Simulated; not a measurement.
HgTe: pressure series

The parent structure is HgTe in the zinc blende structure (space group F-43m, No. 216).

```yaml
crystal:
  lattice:
    - [0.00000, 3.21750, 3.21750]
    - [3.21750, 0.00000, 3.21750]
    - [3.21750, 3.21750, 0.00000]
  atoms:
    - { symbol: Hg, position: [0.00000, 0.00000, 0.00000] }
    - { symbol: Te, position: [0.25000, 0.25000, 0.25000] }
```

Cell and atoms are relaxed at each pressure.

Level of theory: DFT with LDA, PAW potentials and a 420 eV plane-wave cutoff, no SOC.

Notes on the quantities. enthalpy: H = E + PV relative to the base's energy.

```
variant            shortest interatomic distance      density       enthalpy
-----------------  -----------------------------  -----------  -------------
base                                  5.266 bohr   8.18 g/cm³              –
pressure −2 GPa                       5.350 bohr   7.80 g/cm³  -0.43 eV/atom
pressure −1 GPa                       5.305 bohr   8.00 g/cm³  -0.21 eV/atom
pressure 0.9 GPa                      5.234 bohr          ___  +0.19 eV/atom
pressure 2.1 GPa                      5.196 bohr   8.51 g/cm³  +0.43 eV/atom
pressure 4.5 GPa                             ___   8.84 g/cm³  +0.90 eV/atom
pressure 9 GPa                               ___   9.36 g/cm³  +1.74 eV/atom
pressure 15 GPa                       4.937 bohr   9.92 g/cm³  +2.80 eV/atom
pressure 22.5 GPa                     4.844 bohr          ___  +4.04 eV/atom
pressure 30 GPa                       4.770 bohr  11.01 g/cm³  +5.23 eV/atom
```

### Question
Fill in the withheld entries from the trend.

### Answer

- pressure 0.9 GPa, density: 8.33 g/cm³
- pressure 4.5 GPa, shortest interatomic distance: 5.130 bohr
- pressure 9 GPa, shortest interatomic distance: 5.035 bohr
- pressure 22.5 GPa, density: 10.51 g/cm³

A case with no gap was solved on a k-mesh chosen for an insulator, which is coarse for it. Load acts through the strain it causes; cell and atoms are relaxed under it. Whether these cells are dynamically stable was not tested. Tetrahedral semiconductors of this kind turn to denser phases somewhere between about 1 and 50 GPa; those were not computed, so compressed cells here can lie past the real transition. All final runs are without spin polarisation.
